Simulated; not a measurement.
The complex Ru vacancy + Ti on the Ru site in hcp Ru (the Ru site; Ru 2.66 Å away) and its isolated parts, neutral cells.

The numbers are results of PBE, PAW (plane waves to 420 eV), not measurements. Set-up: 48-site cell; 4×4×4 shifted k-points; no Hubbard U; energies good to tenths of an eV; the relaxation kept the symmetry of the starting site; flagged in the runs: for some of the defects a host that isn't quite at rest in this cell.

```json
[
 {"defect": "Ru vacancy", "charge": "0", "E_f, elements as references (eV)": "2.78"},
 {"defect": "Ti on the Ru site", "charge": "0", "E_f, elements as references (eV)": "-0.94"}
]
```

Is the complex bound, by how much, and in which charge state?

The complex has charge 0 and E_f = 1.66 eV: 2.78 + -0.94 − (1.66) = 0.18 eV, within the error of this cell, so no clear binding.
